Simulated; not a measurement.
A structure of hcp Ti (0 0 1) on Si0.75Ge0.25, ordered (1 1 1), C on 2 of 4 substrate sites at each interface (film strained to the substrate, started from cuts of the bulks and a machine-learned relaxation; slabs Ge8C4Si28 and Ti28, which can lie off the formulas) off equilibrium:

```xyz
68
Lattice="7.8244 0.0000 0.0764 3.9120 6.7760 0.0906 -0.0650 -0.3591 23.0863" Properties=species:S:1:pos:R:3 pbc="T T T"
Ge     2.1915     3.1879     1.5878
Ge     3.8824     6.8515     1.3124
Ge     6.0099     5.3694     4.6181
Ge     4.1582     1.9671     4.5978
Ge     5.9410     0.7694     7.9053
Ge     7.8887     4.1967     7.8763
Ge     1.9039     3.0665    10.9485
Ge     3.9585     6.4065    11.1921
C      5.8671     4.8655    14.1487
C      3.6504     2.6179    13.9400
Si     6.3936     3.4328     1.4093
Si     8.0746     6.3858     1.6053
C      5.7521     0.1190     0.5502
C      7.4056     4.8991     0.6180
Si     4.2255     4.3175     1.2003
Si     2.2957     0.9228     0.6697
Si     9.9683     5.3549     4.7336
Si     7.9864     1.9505     4.7154
Si     2.1150     3.0962     3.9656
Si     4.0114     6.5525     3.7881
Si     8.0577     6.4502     3.9179
Si     6.1890     3.1227     3.7521
Si     2.0391     0.7843     7.8088
Si     3.9935     4.1789     7.7740
Si     5.9291     5.3433     7.0558
Si     3.9969     1.9246     7.0335
Si     7.9279     1.8949     7.0887
Si     9.9004     5.3095     7.0861
Si     5.7597     3.0495    10.9484
Si     7.7774     6.3509    11.2651
Si     5.8224     0.7449    10.3554
Si     7.7342     4.1965    10.2939
Si     3.8921     4.1871    10.1265
Si     2.0166     0.7465    10.2211
Si    10.3874     6.1028    13.7040
Si     7.2193     1.6720    13.6814
Si     2.2988     3.7429    13.2067
Si     4.9759     6.5779    13.6563
Si     7.6421     5.6698    13.5999
Si     5.3757     3.1646    13.2273
Ti     7.4080     0.3070    15.8283
Ti     4.7612     1.0689    14.7364
Ti     9.1498     4.9362    15.5303
Ti     6.3657     6.2115    15.8090
Ti     6.8549     3.4349    15.3520
Ti     4.0618     4.3169    15.0805
Ti     1.7440     1.9904    14.8563
Ti     6.1132     1.7181    17.6692
Ti     3.3781     2.3422    17.2070
Ti     8.2738     6.4225    17.7098
Ti     1.1840     0.6281    17.9403
Ti     5.6748     4.4118    17.7613
Ti    10.7923     5.1532    17.8342
Ti     8.4423     3.3443    17.6668
Ti     6.9105     0.1279    19.9278
Ti     4.4346     1.2878    19.9156
Ti     8.9472     4.8778    20.1001
Ti     6.3625     5.9674    19.8427
Ti     6.8275     2.9874    20.2325
Ti     4.1125     4.1726    20.0835
Ti     1.8678     2.3771    19.9320
Ti     6.1281     1.3956    22.6003
Ti     3.4443     2.3893    22.2944
Ti     4.0095    -0.5306    22.1505
Ti     0.9515     0.4583    21.6265
Ti     5.6951     4.6011    22.4413
Ti    10.5334     5.1183    22.5386
Ti     8.4124     3.1375    22.7309
```

These are PBE (plane waves to 420 eV, PAW) values and carry that method's errors. Spin–orbit coupling is left out; the runs are not spin-polarised. Its k-point mesh 4×4×1, Fermi–Dirac width 0.05 eV.

Task: What forces act on the atoms (eV/Å, in the order given), and what is the pressure?

Result: 
```tsv
atom	Fx	Fy	Fz
Ge1	0.132	0.132	0.463
Ge2	0.049	0.400	-0.044
Ge3	-0.053	0.142	-0.042
Ge4	0.139	0.101	-0.188
Ge5	-0.017	-0.017	0.063
Ge6	0.051	-0.174	-0.145
Ge7	0.183	0.076	-0.178
Ge8	0.007	-0.111	0.057
C9	-0.078	-0.221	-1.646
C10	0.276	-0.112	-0.377
Si11	1.017	0.404	0.171
Si12	0.438	-0.187	-0.014
C13	-1.052	-0.374	0.777
C14	0.226	0.786	1.036
Si15	-0.307	-0.192	0.629
Si16	0.659	0.205	0.396
Si17	-0.065	-0.022	-0.039
Si18	0.078	-0.018	0.048
Si19	0.155	0.044	-0.015
Si20	0.207	-0.123	-0.024
Si21	-0.180	0.071	0.261
Si22	-0.464	0.201	0.336
Si23	0.134	0.120	0.085
Si24	-0.030	0.117	0.056
Si25	-0.056	0.029	-0.142
Si26	0.070	-0.023	-0.005
Si27	-0.059	0.150	0.117
Si28	-0.022	0.062	0.106
Si29	-0.017	-0.080	-0.174
Si30	0.002	-0.007	0.009
Si31	0.101	-0.081	0.254
Si32	0.060	0.020	-0.073
Si33	-0.075	0.121	-0.187
Si34	-0.010	0.063	0.057
Si35	0.157	0.352	-0.397
Si36	0.064	0.122	-0.256
Si37	-0.622	0.105	-0.058
Si38	0.108	-0.574	-0.282
Si39	-0.308	-0.311	-0.096
Si40	0.043	0.116	-0.161
Ti41	-0.029	-0.578	0.184
Ti42	-0.122	0.020	0.630
Ti43	0.390	-0.087	0.223
Ti44	-0.210	0.527	0.078
Ti45	0.034	-0.317	0.496
Ti46	-0.202	1.040	1.071
Ti47	0.227	-0.374	0.301
Ti48	-0.070	0.361	0.270
Ti49	-0.055	-0.137	0.667
Ti50	-0.090	-0.088	-0.065
Ti51	-0.052	-0.081	0.097
Ti52	0.231	-0.385	-0.009
Ti53	-0.197	-0.028	-0.005
Ti54	-0.111	0.202	0.165
Ti55	-0.022	-0.055	-0.123
Ti56	-0.004	0.310	-0.237
Ti57	0.102	0.083	0.076
Ti58	0.149	-0.227	0.415
Ti59	0.089	-0.151	0.022
Ti60	-0.021	-0.055	-0.315
Ti61	-0.051	0.113	-0.134
Ti62	0.280	-0.266	-1.097
Ti63	-0.109	-0.031	-0.516
Ti64	-0.046	-0.019	-0.117
Ti65	-0.101	-0.397	0.185
Ti66	-0.362	-0.344	-0.864
Ti67	0.081	-0.194	-0.636
Ti68	-0.666	-0.156	-1.138
```

Pressure: 0.92 GPa.
